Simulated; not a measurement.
The parent structure is Cs in the bcc (W type) structure (space group Im-3m, No. 229).

```yaml
crystal:
  lattice:
    - [-3.00531, 3.00531, 3.00531]
    - [3.00531, -3.00531, 3.00531]
    - [3.00531, 3.00531, -3.00531]
  atoms:
    - { symbol: Cs, position: [0.00000, 0.00000, 0.00000] }
```

The other end (x = 1) is La in the bcc (W type) structure (space group Im-3m, No. 229; a model cell, its experimental status unchecked): 34.71 Å³/atom, gap zero; this end may not be an ambient phase.

The values are results of Kohn–Sham DFT with the PBEsol functional, run with PAW and 420 eV plane waves, spin-orbit coupling left out, not measurements.

For the base:

| Item | Value |
|---|---|
| Band gap | zero |

Perturbation: La replaces 75.0 % of the Cs, ordered in a cell of 4 atoms (starting symmetry P4/mmm) and fully relaxed.

Tabulated Pauling electronegativity and covalent radius: Cs 0.79, 2.44 Å; La 1.10, 2.07 Å.

Starting cell:

```
CELL_PARAMETERS angstrom
      0.00000    -4.73778     0.00000
      0.00000     0.00000    -4.73778
      9.47556     0.00000     0.00000
ATOMIC_POSITIONS crystal
  La 0.00000 0.00000 0.00000
  Cs 0.50000 0.50000 0.75000
  La 0.00000 0.00000 0.50000
  La 0.50000 0.50000 0.25000
```

Predict the new mixing energy, deviation of the volume from the linear and band gap.

The mixing energy is +0.12 eV/atom (to 0.01 eV only: unlike meshes or grids) (against an end that may be hypothetical); the deviation of the volume from the linear (Vegard-type) interpolation amounts to -22.3 %; the band gap is still zero.

These are small ordered cells, not random alloys; other orderings at the same x differ. No phonon test of stability was made. The final runs are not spin-polarised. Under x(La) = 0.75, 4 atoms, P4/mmm the cell changed shape so far that it is another structure. This is not the structure that La has at room temperature and ambient pressure.
